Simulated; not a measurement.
**How the enthalpy of formation of SnS2 (model structure, started from the 2H-MoS2 type, P6₃/mmc, No. 194, 6 atoms in the cell) moves with the method**

No measured value is used here.

```json
[
 {"level (code)": "PBE", "value (eV/atom)": "-0.115"},
 {"level (code)": "PBEsol", "value (eV/atom)": "-0.145"},
 {"level (code)": "PBE-D3(BJ)", "value (eV/atom)": "-0.168"}
]
```

Density-functional levels without +SOC have no spin–orbit coupling, which shifts binding energies of heavy elements. Each level is taken at its own relaxed cell. The program's density-functional and Hartree–Fock values are scalar-relativistic unless marked +SOC, with PAW data made under PBE.

A model structure was made by putting elements into a prototype or built by hand; it is no filed structure, need not be a known phase, and can be a saddle point held by its symmetry.

The program is a first-principles code.
